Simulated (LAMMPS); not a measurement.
Size series of Si (diamond structure), shape sphere, heated in steps at 2.5e+12 K/s, fast enough to overshoot.

Computed with classical MD, pair style tersoff/mod, file Si.tersoff.mod (LAMMPS).

```json
[
 {"atoms": "87", "melting temperature": "-"},
 {"atoms": "175", "melting temperature": "about 1390 K (steps of 51 K)"},
 {"atoms": "705", "melting temperature": "about 1590 K (steps of 51 K)"},
 {"atoms": "1683", "melting temperature": "about 1640 K (steps of 51 K)"}
]
```

Caution (row 87): the potential energy dips on heating as the particle rearranges, so no melting point is read from it.
